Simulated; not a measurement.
# Several settings converged on InN (P3m1, 4 atoms in the cell)

```xyz
4
Lattice="1.7611 -3.0504 0.0000 1.7611 3.0504 0.0000 0.0000 0.0000 5.6715" Properties=species:S:1:pos:R:3 pbc="T T T"
In     1.7611    -1.0168     2.8857
In     1.7611     1.0168     0.0000
N      1.7611    -1.0168     4.9852
N      1.7611     1.0168     2.1495
```

Base method: PBE (plane waves, PAW).

Base settings: basis.ecutwfc = 420 eV; kpoints.mp_grid.grid = 8 8 5; hamiltonian.xc = pbe; hamiltonian.pseudopotentials = {kind: paw} (the program's default PAW files); scf.occupations.method = fermi_dirac; scf.occupations.width = 0.05 eV.

The count of work is k-points × plane waves × bands × iterations; it is no time. 

**The width of Fermi-Dirac smearing**

In this ladder: kpoints.mp_grid.grid = 13 13 8.

Narrow widths need finer meshes than wide ones, so the last steps can hold mesh noise.

Only quantities that move along the ladder and can be compared are tabulated; pressure and forces are left out, as mesh noise rules them at narrow widths.

| scf.occupations.width | free energy less the last step's (meV/atom) | energy extrapolated to zero width less the last step's (meV/atom) |
|---|---|---|
| 1 eV | -234.79 | 130.02 |
| 0.5 eV | -23.12 | 17.10 |
| 0.3 eV | -3.96 | 2.74 |
| 0.2 eV | -1.01 | 0.64 |
| 0.1 eV | -0.11 | 0.00 |
| 0.05 eV | 0.00 | 0.00 |

Widest scf.occupations.width that holds the energy extrapolated to zero width within 2 meV/atom of the last step, with all finer ones: 0.2 eV; the step before is off by 2.7 meV/atom.

Widest scf.occupations.width that holds the free energy within 0.5 meV/atom of the last step, with all finer ones: 0.1 eV; the step before is off by 1.0 meV/atom.

**The width of Methfessel-Paxton smearing**

In this ladder: kpoints.mp_grid.grid = 13 13 8; scf.occupations.method = methfessel_paxton.

Narrow widths need finer meshes than wide ones, so the last steps can hold mesh noise.

Only quantities that move along the ladder and can be compared are tabulated; pressure and forces are left out, as mesh noise rules them at narrow widths.

| scf.occupations.width | free energy less the last step's (meV/atom) |
|---|---|
| 1 eV | 16.36 |
| 0.5 eV | 2.07 |
| 0.3 eV | 0.50 |
| 0.2 eV | 0.16 |
| 0.1 eV | 0.02 |
| 0.05 eV | 0.00 |

Widest scf.occupations.width that holds the free energy within 5 meV/atom of the last step, with all finer ones: 0.5 eV; the step before is off by 16 meV/atom.

**The mesh under tetrahedron occupations**

In this ladder: scf.occupations.method = tetrahedron; scf.occupations.width = default.

Only quantities that move along the ladder and can be compared are tabulated.

```tsv
kpoints.mp_grid.grid	free energy less the last step's (meV/atom)	pressure (GPa)	largest difference of a force vector from the last step's (eV/Å)	count of work / last
5 5 3	5.78	7.57	0.023	0.015
6 6 3	2.75	7.52	0.015	0.021
7 7 4	0.95	7.48	0.008	0.034
9 9 5	0.31	7.46	0.003	0.060
11 11 6	0.11	7.45	0.002	0.10
13 13 7	0.05	7.45	0.001	0.15
16 16 9	0.02	7.45	0.000	0.28
20 20 11	0.00	7.45	0.000	0.52
25 25 14	0.00	7.44	0.000	1.0
```

Coarsest kpoints.mp_grid.grid that holds the forces within 0.02 eV/Å of the last step, with all finer ones: 6 6 3, at 0.021 of the last step's count of work; the step before is off by 0.023 eV/Å.

Coarsest kpoints.mp_grid.grid that holds the pressure within 0.1 GPa of the last step, with all finer ones: 6 6 3, at 0.021 of the last step's count of work; the step before is off by 0.12 GPa.

Coarsest kpoints.mp_grid.grid that holds the free energy within 5 meV/atom of the last step, with all finer ones: 6 6 3, at 0.021 of the last step's count of work; the step before is off by 5.8 meV/atom.

On the base run: the starting cell has typed, rounded lattice constants, without a prior relaxation at this level. Its lattice was rescaled by up to half a per cent. One atom was moved a little off its site on purpose. In the base run, with a pressure of about 7 GPa the cell is away from its equilibrium volume at this level. The program's pressure includes its estimate of the finite-basis (Pulay) stress. The run gives no clean gap (levels at the Fermi energy touch, overlap or are partly filled at this smearing), which alone does not show that the compound is a metal.

Left out of this page: 4 runs of the series outside the window shown, repeating another row's setting, or not comparable.

Keys are those of the program.
